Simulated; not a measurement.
Data:

A slab with vacuum along the third vector:

```
CELL_PARAMETERS angstrom
      3.93679     0.00000     0.00000
      0.00000     3.93679     0.00000
      0.00000     0.00000    28.00000
ATOMIC_POSITIONS crystal
  O  0.50000 0.50000 0.28869
  Sr 0.00000 0.00000 0.29659
  O  0.00000 0.50000 0.35870
  O  0.50000 0.00000 0.35870
  Ti 0.50000 0.50000 0.35712
  O  0.50000 0.50000 0.42972
  Sr 0.00000 0.00000 0.43135
  O  0.00000 0.50000 0.50000
  O  0.50000 0.00000 0.50000
  Ti 0.50000 0.50000 0.50000
  O  0.50000 0.50000 0.57028
  Sr 0.00000 0.00000 0.56865
  O  0.00000 0.50000 0.64130
  O  0.50000 0.00000 0.64130
  Ti 0.50000 0.50000 0.64288
  O  0.50000 0.50000 0.71131
  Sr 0.00000 0.00000 0.70341
```

Slab: 17 atoms, O10Sr4Ti3, 11.8 Å thick at the start; k 7x7x1, smearing 0.025 eV, dipole-corrected; all atoms relaxed; start symmetry kept, larger cells not searched; no spin, no spin-orbit, no U.

What ionisation potential (bulk valence edge below the top vacuum level) does PBE give?

4.01 eV
